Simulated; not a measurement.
# Functionals side by side, with their cost (level): a (111) slab of AlN (cut from a parent of space group no. 216; 16 atoms in the cell)

Cell: a = 6.1025 Å, b = 6.1025 Å, c = 20.4132 Å, α = 90.00°, β = 90.00°, γ = 60.00°.

Program: an electronic-structure code, PAW files; each row names its functional.

Base settings: basis.ecutwfc = 30.9 Ry; kpoints.mp_grid.grid = 4 4 1; hamiltonian.xc = pbe; hamiltonian.pseudopotentials = {kind: paw} (the program's default PAW files); scf.occupations.method = cold; scf.occupations.width = 0.0073 Ry; efield.axis = 3; efield.dipole_correction = true.

Differences are taken from r2SCAN (basis.ecutwfc: 30.9 Ry → 36.7 Ry), a reference of convenience: it is no measurement, and no ranking of the functionals follows. Where a row names another cutoff or potentials, its difference holds that change too.

Core times come from one kind of shared machine and are given to one figure; runs under 30 s give none.

The starting cell comes from a database of computed structures (which also holds hypothetical and non-ambient phases and stackings), without a prior relaxation at this level. The slab is cut from that crystal, and its faces are unrelaxed. Its lattice was rescaled in the plane by a random factor within 2.5 % of one. Spin polarisation is off, though cut faces can carry moments; the slab shows no gap. In the base run, forces exceed 1 eV/Å.

| level | largest difference in the force on any atom (eV/Å) | core time / reference (rough) |
|---|---|---|
| LDA (PW92) | 0.212 | – |
| PBEsol | 0.066 | – |
| RPBE | 0.399 | – |
| revPBE | 0.353 | – |
| BLYP | 0.387 | – |
| PBE | 0.213 | – |
| r2SCAN (basis.ecutwfc: 30.9 Ry → 36.7 Ry) | 0.000 | 1 |

Keys are those of the program.
